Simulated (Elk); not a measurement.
# Several settings converged on MgO (I4mm, 2 atoms in the cell)

```yaml
crystal:
  lattice:
    - [0.00000, 2.09869, 2.09869]
    - [2.09869, 0.00000, 2.09869]
    - [2.09869, 2.09869, 0.00000]
  atoms:
    - { symbol: Mg, position: [0.01191, 0.01191, 0.98809] }
    - { symbol: O, position: [0.50000, 0.50000, 0.50000] }
```

Base method: PBE, all-electron FP-LAPW, Elk's shipped species files, APW+lo basis with extra local orbitals run with Elk.

Base settings: xctype = 20; rgkmax = 7.5; stype = 3; swidth = 0.000734986 Ha; ngridk = 4 4 4; gmaxvr = 14 1/bohr; nxlo = 2; lorbcnd = true; rmtscf = 0.9; lmaxi = 2.

Core times come from one kind of shared machine, to one figure; runs under 30 s give none.

**The k-point mesh**

The second cell is the first with its lattice scaled by 0.98.

Only quantities that move along the ladder and can be compared are tabulated.

| ngridk | free energy less the last step's (meV/atom) | energy of the compressed cell less the first (meV/atom) | core time / last (rough) |
|---|---|---|---|
| 2 2 2 | 434.55 | 63.02 | – |
| 4 4 4 | 6.63 | 43.47 | – |
| 5 5 5 | 0.97 | 44.03 | – |
| 7 7 7 | 0.14 | 44.39 | – |
| 9 9 9 | 0.04 | 44.62 | 0.6 |
| 10 10 10 | -0.02 | 44.58 | 0.9 |
| 13 13 13 | 0.00 | 44.66 | 1 |

Coarsest ngridk that holds the energy of the compressed cell less the first within 0.2 meV/atom of the last step, with all finer ones: 9 9 9; the step before is off by 0.28 meV/atom.

Coarsest ngridk that holds the free energy within 0.5 meV/atom of the last step, with all finer ones: 7 7 7; the step before is off by 0.97 meV/atom.

**Shifted k-point meshes**

In this ladder: vkloff = 0.5 0.5 0.5.

Shifted meshes do not hold Γ, so a gap read on them misses any band edge there.

Only quantities that move along the ladder and can be compared are tabulated.

| ngridk | free energy less the last step's (meV/atom) | gap on the mesh (eV) | core time / last (rough) |
|---|---|---|---|
| 2 2 2 | 4.64 | 7.458 | – |
| 3 3 3 | -0.69 | 6.352 | – |
| 4 4 4 | -0.03 | 5.768 | – |
| 5 5 5 | 0.06 | 5.445 | 0.6 |
| 6 6 6 | -0.03 | 5.250 | 1 |
| 7 7 7 | 0.00 | 5.125 | 1 |

Coarsest ngridk that holds the free energy within 1 meV/atom of the last step, with all finer ones: 3 3 3; the step before is off by 4.6 meV/atom.

**The width of Fermi-Dirac smearing**

The mesh stays at the base's, so the ladder's end is converged at best in this setting alone.

Only quantities that move along the ladder and can be compared are tabulated; the gap is left out on so coarse a mesh.

```tsv
swidth	free energy less the last step's (meV/atom)
0.0367493 Ha	-29.90
0.0183747 Ha	-0.62
0.00734986 Ha	0.00
0.00367493 Ha	0.00
```

Widest swidth that holds the free energy within 1 meV/atom of the last step, with all finer ones: 0.0183747 Ha; the step before is off by 30 meV/atom.

On the base run: the starting cell has typed, rounded lattice constants, without a prior relaxation at this level. Its lattice was rescaled by up to half a per cent. One atom was moved a little off its site on purpose. Values depend on the basis (sphere radii, cutoffs, local orbitals), which need not be converged.
